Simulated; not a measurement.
Cost and result by functional for the adsorption energy of SiH3 on the 1x1 (10-10) surface of wurtzite GaN (cut with top plane Ga + N), one in a 2x1 cell, started at the site 'top Ga #2', in the program (plane waves, PAW). Single points on the PBE structure, on one kind of machine; costs are rough ratios of the slab run's core time (references not counted) to the cheapest single point. r2SCAN's cost holds its higher cutoff (500 against 420 eV). Differences are taken against r2SCAN for comparison alone: no measured value is at hand, so the table doesn't rank accuracy. The points keep PBE's geometry, so the relaxation of a polaron and the settling of charge on one site are left out.

Host crystal: wurtzite GaN, with a band gap (PBE, scalar-relativistic without spin-orbit coupling).

Model: 36-atom slab, 9.3 Å thick at the start under the adsorbate (thin: gaps and levels are the slab's own), 3x4x1 mesh, Fermi-Dirac 0.01 eV, dipole correction, 16 atoms held, the rest relaxed; no symmetry held; spin-polarised, ending with about 0.5 μB a cell; orders that need a larger cell were not tried, no spin-orbit, no U, no dispersion correction. At the end it is bonded to N. In PBE it is, or lies within 0.03 eV of, the lowest of the starts that converged. These notes are the PBE run's. r2SCAN: The program's check for a lower electronic state was not made. Adsorption energies are against SiH4(g) − ½ H2(g). A negative adsorption energy means that the adsorbate is more stable on the surface than in its reference.

```tsv
functional	relative cost	adsorption energy (eV)	less r2SCAN (eV)
RPBE	1	-0.36	0.33
r2SCAN	2	-0.68	0.00
PBE (the relaxed run's value)	–	-0.59	0.10
```

The values span 0.33 eV, while the single points' costs differ by a factor of roughly 2. Differences are of unrounded values.

The program is a first-principles code.
